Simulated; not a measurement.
The starting structures come from a database of crystals and need not be the phases stable at ambient conditions.

Where the default PAW files enter, the runs use the earlier of the program's two default sets.

The decay constant κ of evanescent states in the gap governs leakage through a thin film.

Here is the system:

```yaml
crystal:
  lattice:
    - [3.44382, 0.00000, 0.00000]
    - [0.00000, 3.44382, 0.00000]
    - [1.72191, 1.72191, 2.36210]
  atoms:
    - { symbol: Be, position: [0.00000, 0.00000, 0.00000] }
    - { symbol: S, position: [0.25000, 0.75000, 0.50000] }
```

Space group of this cell: I-4m2. The cell is strained (lengths along the current scaled by 0.97, ions clamped); by r2SCAN its mean pressure is 3.0 GPa.

Transport runs along the normal of the first two printed cell vectors, the (001) (indices of the unstrained crystal) plane of the conventional cell.

The gap is the functional's own. No spin-orbit coupling. Mid-gap values are those at the computed energy nearest the middle.

### Question
Give the band gap and the smallest decay constant κ at mid-gap that r2SCAN yields.

### Answer
Gap 3.25 eV on a 12×12×12 mesh; κ = 0.327 1/Å, at (0.500, 0.500) of the in-plane reciprocal vectors. At the zone centre the slowest state has κ = 0.33 1/Å.
